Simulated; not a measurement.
## IrO2 under a change: Ir → Se

Consider IrO2 in the rutile structure (space group P4_2/mnm, No. 136; a = 4.529 Å, c = 3.180 Å).

Modification: full substitution Ir → Se; the structure is relaxed again.

The values are results of PBE, PAW, 420 eV (no spin-orbit coupling), earlier PAW set, not measurements. Settings: 7×7×10 k-points, 0.05 eV Fermi–Dirac smearing, for the changed cell.

```json
[
 {"quantity": "volume per atom", "base": "10.87 Å³", "changed": "12.16 Å³", "shift": "+1.29 Å³"},
 {"quantity": "density", "base": "11.41 g/cm³", "changed": "5.05 g/cm³", "shift": "-6.36 g/cm³"},
 {"quantity": "c/a ratio", "base": "0.702", "changed": "0.656", "shift": "-0.046"},
 {"quantity": "space group", "base": "P4_2/mnm (No. 136)", "changed": "P4_2/mnm (No. 136)", "shift": "–"},
 {"quantity": "shortest interatomic distance", "base": "1.976 Å", "changed": "2.058 Å", "shift": "+0.0827 Å"},
 {"quantity": "band gap", "base": "zero", "changed": "zero", "shift": "–"}
]
```

Final structure:

```xyz
6
Lattice="4.8078 0.0000 0.0000 0.0000 4.8078 0.0000 0.0000 0.0000 3.1560" Properties=species:S:1:pos:R:3 pbc="T T T"
Se     2.4039     2.4039     1.5780
Se     0.0000     0.0000     0.0000
O      3.8594     3.8594     1.5780
O      1.4555     3.3523     0.0000
O      3.3523     1.4555     0.0000
O      0.9484     0.9484     1.5780
```

Stability against distortions was not tested. As relaxed here, SeO2 is a hypothetical phase, not in the database extracts checked. No Hubbard U is applied, and correlation can decide whether such a compound is a metal. The final runs are not spin-polarised. A zero or small gap of SeO2 can be the functional's error rather than a property of the material.
